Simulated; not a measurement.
Start of a relaxation of Ru 3C with extrinsic stacking, 10 layers (in a parent form that need not be the stable one):

```
CELL_PARAMETERS angstrom
      2.69534     0.00000     0.00000
     -1.34767     2.33423     0.00000
      0.00000     0.00000    22.00737
ATOMIC_POSITIONS crystal
  Ru 0.00000 0.00000 0.00000
  Ru 0.33333 0.66667 0.10000
  Ru 0.66667 0.33333 0.20000
  Ru 0.00000 0.00000 0.30000
  Ru 0.33333 0.66667 0.40000
  Ru 0.66667 0.33333 0.50000
  Ru 0.00000 0.00000 0.60000
  Ru 0.33333 0.66667 0.70000
  Ru 0.66667 0.33333 0.80000
  Ru 0.33333 0.66667 0.90000
```

Method: PBE (plane waves to 420 eV, PAW). No spin–orbit coupling; the runs are not spin-polarised. Its k-point mesh 27×27×5, Fermi–Dirac width 0.1 eV.

Held fixed: cell quantities a, b, gamma; free forces relaxed under 0.01 eV/Å.

Task: What does it relax into, and how much energy is released?

Result: The energy falls by 0.025 eV, and the end has space group P-3m1, which the start had and the run cannot lower.

```
CELL_PARAMETERS angstrom
      2.69534     0.00000     0.00000
     -1.34767     2.33423     0.00000
      0.00000     0.00000    21.92620
ATOMIC_POSITIONS crystal
  Ru 0.00000 0.00000 0.99976
  Ru 0.33333 0.66667 0.09774
  Ru 0.66667 0.33333 0.19978
  Ru 0.00000 0.00000 0.29948
  Ru 0.33333 0.66667 0.40000
  Ru 0.66667 0.33333 0.50052
  Ru 0.00000 0.00000 0.60022
  Ru 0.33333 0.66667 0.70226
  Ru 0.66667 0.33333 0.80024
  Ru 0.33333 0.66667 0.90000
```
